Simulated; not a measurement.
We look at the surface energy of the Re(0001) slab, the mean of its two faces. Reaction: 12 Re (hcp) → cell A.

Cell A: a slab of Re (hcp, P6₃/mmc) cut along (0001), 12 atoms, hexagonal cell of 2.78 Å (6.7 Å²), symmetry P-3m1, 24.5 Å thick under 16 Å of vacuum, in-plane vectors held at the crystal's; planes from bottom to top: Re × 12; all atoms within 0.5 Å of the crystal's sites, so no reconstruction; spin state with PBE: run without spin, k-point mesh 19×19×1.
```
CELL_PARAMETERS angstrom
      2.77647     0.00000     0.00000
      1.38824     2.40449     0.00000
      0.00000     0.00000    40.58486
ATOMIC_POSITIONS crystal
  Re 0.66667 0.66667 0.19842
  Re 0.00000 0.00000 0.25037
  Re 0.66667 0.66667 0.30737
  Re 0.00000 0.00000 0.36131
  Re 0.66667 0.66667 0.41761
  Re 0.00000 0.00000 0.47200
  Re 0.66667 0.66667 0.52800
  Re 0.00000 0.00000 0.58239
  Re 0.66667 0.66667 0.63869
  Re 0.00000 0.00000 0.69263
  Re 0.66667 0.66667 0.74963
  Re 0.00000 0.00000 0.80158
```

Reference: Re (hcp, P6₃/mmc), 2 atoms in the cell, a perfect crystal on lattice vectors that match the other cells'; spin state with PBE: run without spin, k-point mesh 19×19×10 on the run's own vectors.

Computed with an electronic-structure code (plane waves, PAW), the program's default PAW set, cutoff 420 eV. The structures are at rest with PBE, within the held lattices. Neutral cells; Fermi-Dirac smearing of at most 0.10 eV in the solids, energies taken to zero width. A dispersion term (D3(BJ), or D4 for r2SCAN) was computed beside these levels and is taken off wherever the name lacks it. No zero-point or thermal terms. The structures are the rest points that the relaxations reached, not proven lowest. The runs are scalar-relativistic, without spin-orbit coupling. Values are for these cell sizes.

Question: Give the value at the level PBE.

Answer: 2.64 J/m², for 12 Re (hcp) → cell A.

The program is an electronic-structure code.
